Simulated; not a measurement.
Model: C(100) 2x1 dimer surface, 2 rows of 3 dimers, 6 layers, bottom layer H-capped and fixed, every top atom capped by H; cell 10.1 x 7.5 Å; about 4 Å thick over the host's atoms, 24 atoms held. All values below come from PBE-D3(BJ) (plane waves to 420 eV, PAW). k mesh 1 x 2 x 1. The slab states are spin-polarised. Results hold for this slab, coverage and mesh. No zero-point or entropy terms are included. Each state was relaxed from one prepared geometry.

End state of this step: SiH3 abstracts H from the surface. Atoms near the product:

```
atom    x (Å)  y (Å)   z (Å)
------  -----  -----  ------
H(14)   3.136  0.631   7.371
C(17)   2.711  3.143   6.357
C(19)   3.065  4.401   5.541
H(30)   3.140  3.143   7.366
C(33)   2.709  5.659   6.358
H(46)   3.134  5.658   7.371
C(48)   6.096  0.626   6.361
C(50)   5.724  1.888   5.549
H(62)   8.165  0.628   7.371
H(63)   5.675  0.624   7.373
C(64)   6.116  3.144   6.289
C(65)   7.736  3.144   6.357
C(66)   5.725  4.400   5.549
H(78)   8.147  3.143   7.376
H(79)   5.196  1.968   9.180
C(80)   6.097  5.663   6.360
C(81)   7.741  5.660   6.358
H(94)   8.165  5.660   7.371
H(95)   5.674  5.665   7.372
Si(a0)  5.456  3.366   9.628
H(a1)   6.855  3.770   9.312
H(a2)   5.268  3.431  11.113
H(a3)   4.484  4.299   8.993
```

Problem. What energy does it take to move SiH4 into the gas, one a cell, with the surface relaxed behind it, and what are its closest contacts before it leaves?

Solution. 0.26 eV. Its closest contacts to the rest of the cell: H(79)...H(63) 2.30 Å, H(a3)...H(30) 2.41 Å, H(a1)...H(78) 2.41 Å.
